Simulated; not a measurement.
**How a calculation on Cs2InAuCl6 (Fm-3m, 10 atoms in the cell) responds to its settings**

Space group Fm-3m (No. 225); a = b = c = 10.0534 Å, α = β = γ = 90.00°

```tsv
atom	site	symmetry	x	y	z
Cs	8c	-43m	0.2500	0.2500	0.2500
Au	4b	m-3m	0.5000	0.5000	0.5000
In	4a	m-3m	0.0000	0.0000	0.0000
Cl	24e	4m.m	0.0000	0.0000	0.2509
```
(The calculation used a cell of 10 atoms; values per cell refer to that cell.)

Base run A: the program with r2SCAN, default PAW files made with PBE, self-consistent single point.

Its settings: basis.ecutwfc = 36.7 Ry; kpoints.mp_grid.grid = 5 5 5; hamiltonian.xc = r2scan; hamiltonian.pseudopotentials = {kind: paw} (the program's default PAW files); scf.occupations.method = cold; scf.occupations.width = 0.0073 Ry.

The starting cell was generated: these elements placed on a structure prototype, without a prior relaxation; it need not be a known phase or ordering of this composition. In the base run, with a pressure of about 6 GPa the cell is away from its equilibrium volume at this level. The program's pressure includes its estimate of the finite-basis (Pulay) stress. The cutoff lies below the one recommended for these files. The run gives no clean gap (levels at the Fermi energy touch, overlap or are partly filled at this smearing), which alone does not show that the compound is a metal.

ΔF is the free energy per atom less that of run A. 

| run | scf.occupations.width | ΔF (meV/atom) | pressure (GPa) | largest force (eV/Å) | TS (meV/atom) |
|---|---|---|---|---|---|
| A | 0.0073 Ry | 0.00 | 6.36 | 0.780 | 0.0 |
| B | 0.0001 Ry | -0.05 | 6.36 | 0.781 | 0.0 |
| C | 0.0007 Ry | -0.04 | 6.36 | 0.781 | 0.0 |
| D | 0.0018 Ry | -0.03 | 6.36 | 0.781 | 0.0 |
| E | 0.0037 Ry | -0.02 | 6.36 | 0.781 | 0.0 |
| F | 0.011 Ry | 0.01 | 6.36 | 0.772 | -0.1 |
| G | 0.0147 Ry | 0.22 | 6.34 | 0.769 | -1.7 |
| H | 0.022 Ry | 1.42 | 6.32 | 0.758 | -4.3 |
| I | 0.0367 Ry | 5.1 | 6.30 | 0.732 | -10.4 |
| J | 0.0588 Ry | 11.9 | 6.28 | 0.679 | -20.8 |

Run G against A: The free energy is nearly the same (within 1 meV/atom), the pressure moves little (6.36 to 6.34 GPa) and the largest force goes from 0.780 to 0.769 eV/Å.

Run I against A: The free energy goes up by 5.1 meV/atom, the pressure moves little (6.36 to 6.30 GPa) and the largest force goes from 0.780 to 0.732 eV/Å.

Keys are those of the program.
